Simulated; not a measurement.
Al (fcc), {100} plane, cut in the gap of 2.02 Å, slip along 1/2<110>. One fault in a tilted cell, atoms relaxed along the normal alone, height held. The relaxation kept the symmetry of its start, so a lower minimum of less symmetry isn't excluded. Γ-centred 14×14×3 mesh, Fermi-Dirac smearing of 0.1 eV. On the geometry relaxed with PBE (plane waves, PAW), PBE's highest fault energy of the shifts 1/6, 1/3, 1/2 and 2/3 is 0.39 J/m². Scalar-relativistic, no spin-orbit coupling.

Question: What does r2SCAN give on the same geometry, and which way does PBE differ? What does the single point cost against one with a GGA (PBEsol)?

Answer: 0.43 J/m²: PBE lies below it by 9 %. The others differ from it by -27 % (LDA), -9 % (PBEsol). A single point costs under twice PBEsol's. r2SCAN is a yardstick, not the exact value, and runs at PBE's lattice, where the bulk stands at -3.3 GPa in LDA, -1.6 GPa in PBEsol, -3.1 GPa in r2SCAN.
